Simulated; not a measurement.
Data:

```yaml
crystal:
  lattice:
    - [-0.04873, 2.89290, 2.98931]
    - [2.89290, -0.04873, 2.98931]
    - [2.84418, 2.84418, 0.00000]
  atoms:
    - { symbol: In, position: [0.99712, 0.99712, 0.00288] }
    - { symbol: P, position: [0.25288, 0.25288, 0.24712] }
```

Method: PBE with spin-orbit coupling, rigid bands (plane waves, PAW). Condition of this run: uniaxial stress along [110] of 3 GPa (compression positive) (the target of the relaxation). Geometry: cell and atoms relaxed with PBEsol, then loaded as said.

Q: What conductivity effective mass do dilute electrons have at 300 K?

A: 0.065 (x), 0.065 (y), 0.074 (z) mₑ.

Q: What conductivity effective mass do dilute holes have at 300 K?

A: 0.21 (x), 0.21 (y), 0.52 (z) mₑ, from the diagonal of the conductivity tensor. The equal x and y values don't mean isotropy in the xy plane: the xy element is nearly as large as the xx element, so holes are much lighter along the stress axis [110] than perpendicular to it in that plane.

Q: And the band gap?

A: 0.54 eV at this level; semilocal functionals usually fall short of the measured gap.

Rigid bands, one relaxation time for all states, no polarons. Geometry: cell and atoms relaxed with PBEsol.
